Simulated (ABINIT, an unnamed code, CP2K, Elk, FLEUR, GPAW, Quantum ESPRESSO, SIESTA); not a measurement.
**One structure in several programs: ZrCrW (Imma, 6 atoms in the cell)**

Self-consistent single point, at a second geometry (lattice scaled by 0.98). First geometry:

```xyz
6
Lattice="-2.6008 2.6660 3.6856 2.6008 -2.6660 3.6856 2.6008 2.6660 -3.6856" Properties=species:S:1:pos:R:3 pbc="T T T"
Zr     0.0000     1.3330     0.9077
Zr     2.6008     1.3330     2.7779
Cr     1.3004    -1.3330     1.8428
Cr     1.3004     1.3330    -1.8428
W      0.0000     0.0000     3.6856
W      2.6008     0.0000     0.0000
```

Shared settings, as the unnamed code writes them: kpoints.mp_grid.grid = 4 4 4; scf.occupations.method = fermi_dirac; scf.occupations.width = 0.136 eV. Potentials and cutoffs stand in the table.

```tsv
code	model	ΔF from the first geometry (meV/atom)	pressure (GPa)	largest force (eV/Å)	cutoff
Elk	LDA (PW92), all-electron FP-LAPW, Elk's shipped species files, default APW+lo basis	-40.9	–	–	default
GPAW	LDA (Perdew-Wang 92), GPAW PAW datasets LDA (gpaw-data 1.0.1)	-46.5	-1.38	0.022	850 eV
FLEUR	LDA (Perdew-Zunger), all-electron FLAPW (FLEUR), scalar-relativistic valence	-34.5	–	0.019	Kmax 4.4 1/bohr
unnamed code	LDA (PW92), PAW files made with PBE	-41.1	-0.41	0.019	default
ABINIT	LDA (PW92), PAW (JTH v2.0 LDA PAW)	-37.9	0.04	0.013	30 Ha
CP2K	LDA (Pade form), GPW, DZVP-MOLOPT-SR-GTH basis, GTH-PADE potentials (GTH_POTENTIALS)	-98.9	-9.98	0.025	grid 600 Ry
SIESTA	LDA PW92, numerical atomic orbitals TZP, PseudoDojo LDA standard norm-conserving potentials (rewritten from UPF to PSML)	-56.6	-2.99	0.039	grid 350 Ry
```

A dash marks a value that a program does not give, or that is left out as unsure.

On the unnamed code's run: spin-orbit coupling is off. Spin polarisation is off.

CP2K and SIESTA use small atom-centred bases, whose incompleteness enters pressures, forces and empty levels differently from a plane-wave cutoff. Elk and FLEUR treat all electrons, but the usual bases taken here (sphere radii, linearisation, local orbitals, empty states) were not tested for convergence, so the values are no reference for the others. The unnamed code's pressure is given at a fixed set of plane waves, as the other plane-wave codes print theirs; with its correction for the finite basis it is -0.38 GPa. The same LDA comes in different parametrisations, which differ slightly. In the pressure, CP2K and SIESTA lie more than 1 GPa below each of the plane-wave programs.

The starting cell comes from a database of computed structures (which also holds hypothetical and non-ambient phases and stackings), without a prior relaxation at this level. For this run, on top of that: lattice scaled by 0.98.

Keys are those of the unnamed code.
